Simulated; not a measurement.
ZrO2 under a change: O → F

The reference is ZrO2 (space group P2_1/c, No. 14; a = 5.153 Å, b = 5.225 Å, c = 5.332 Å, α = γ = 90.00°, β = 99.40°).

Now apply this change: full substitution O → F; the structure is relaxed again.

Calculations: r2SCAN (PAW; 500 eV plane waves; spin-orbit coupling left out), earlier PAW set. Settings: 6×5×5 k-points, 0.05 eV Fermi–Dirac smearing, for the changed cell. Both cells were run without spin polarisation; ZrF2 leaves two d electrons on each Zr, and a magnetic state, which could change its gap and structure, was not tried.

The density decreases by 0.39 g/cm³ (5.78 g/cm³ → 5.39 g/cm³) and the space group remains P2_1/c (No. 14). The shortest interatomic distance grows by 9.15 pm to 214.5 pm and the band gap decreases by 3.106 eV (4.16 eV → 1.06 eV) (an upper bound: an edge found on the path is not a true extremum; the changed cell).

Final structure:

```yaml
crystal:
  lattice:
    - [5.12075, 0.00000, 0.00000]
    - [0.00000, 5.98272, 0.00000]
    - [-1.71731, 0.00000, 5.20051]
  atoms:
    - { symbol: Zr, position: [0.32603, 0.12113, 0.23288] }
    - { symbol: Zr, position: [0.67397, 0.62113, 0.26712] }
    - { symbol: Zr, position: [0.67397, 0.87887, 0.76712] }
    - { symbol: Zr, position: [0.32603, 0.37887, 0.73288] }
    - { symbol: F, position: [0.03611, 0.36252, 0.32510] }
    - { symbol: F, position: [0.96389, 0.86252, 0.17490] }
    - { symbol: F, position: [0.96389, 0.63748, 0.67490] }
    - { symbol: F, position: [0.03611, 0.13748, 0.82510] }
    - { symbol: F, position: [0.37764, 0.66373, 0.51031] }
    - { symbol: F, position: [0.62236, 0.16373, 0.98969] }
    - { symbol: F, position: [0.62236, 0.33627, 0.48969] }
    - { symbol: F, position: [0.37764, 0.83627, 0.01031] }
```

Whether these cells are dynamically stable was not tested. As relaxed here, ZrF2 is a hypothetical phase, not in the database extracts checked.
